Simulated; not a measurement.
Take BP in the zinc blende structure (space group F-43m, No. 216; a = 4.5483 Å) as the base.

The other end (x = 1) is LiP in the zinc blende structure (space group F-43m, No. 216; a hypothetical phase, not in the database extracts checked): 21.18 Å³/atom, gap zero; this end may not be an ambient phase.

Computed with PBE, scalar-relativistic without spin-orbit coupling, earlier PAW set.

Li replaces a fraction x of B; each row is one arrangement (x, atoms in the cell, starting space group or random), fully relaxed.

One change was made to it. Results:

```json
[
 {"quantity": "mixing energy (to 0.01 eV only: unlike meshes or grids) (against an end that may be hypothetical)", "base": "–", "after": "-0.56 eV/atom"},
 {"quantity": "band gap", "base": "1.25 eV", "after": "zero"},
 {"quantity": "shortest interatomic distance", "base": "1.969 Å", "after": "1.902 Å"}
]
```

### Question
Which of these changes matches the shifts?
A. x(Li) = 0.75, 8 atoms, P-4m2
B. x(Li) = 0.25, 8 atoms, P-4m2
C. x(Li) = 0.25, 8 atoms, I-42m

### Answer
A, x(Li) = 0.75, 8 atoms, P-4m2. For comparison, the mixing energy in the other runs: x(Li) = 0.25, 8 atoms, I-42m gives +0.06 eV/atom; x(Li) = 0.25, 8 atoms, P-4m2 gives -0.18 eV/atom.

Each cell is one ordered arrangement of few atoms, which overstates ordering effects compared with a random alloy. No phonon test of stability was made. The final runs are not spin-polarised. Under x(Li) = 0.75, 8 atoms, P-4m2 and x(Li) = 0.25, 8 atoms, P-4m2 the cell changed shape so far that it is another structure.
